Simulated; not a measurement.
Consider interstitial H in silicon with all lengths changed by -1 %, charge state +1. Method: PBE, PAW (plane waves to 420 eV).

Settings: 64 host sites, the strained lattice (strain from the relaxed PBE one, atoms relaxed), a 2×2×2 k-point mesh shifted by half a step, smearing 0.01 eV, spin-restricted, no image-charge correction. Energies are static. The charge state is imposed; whether it is stable for some Fermi level was not computed. Sites that were not tried may lie lower.

The step: a concerted move, in which H travels most; the atom moves 1.81 Å along (0.24, -0.24, 0.00) of the unit cell; the moving atom starts with neighbours 2 Si at 1.59 Å and ends with 2 Si at 1.59 Å. On the band's own sampling the forward barrier is 0.33 eV. Harmonic modes of the moving H atom alone, all others held, come from finite differences of 0.015 Å. The saddle point's order was not checked, and it lies on a symmetry element of the cell, where a band can be held.

Q: Give the atom's modes at both geometries.

A: start 6.1, 11.2, 62.6 THz; saddle point 13.6i, 12.9 and 49.9 THz.

Q: What attempt frequency and zero-point change of the barrier follow from these modes alone, and what classical rate at 300 K?

A: ν = (6.1 × 11.2 × 62.6) / (12.9 × 49.9) ≈ 6.7 THz. The zero-point energy changes the barrier by h/2 × (62.8 − 79.9) THz = -0.035 eV. The classical rate is ν exp(−0.33/0.0259) ≈ 2e7 s⁻¹. One atom's modes give a rough prefactor, not that of the whole cell.
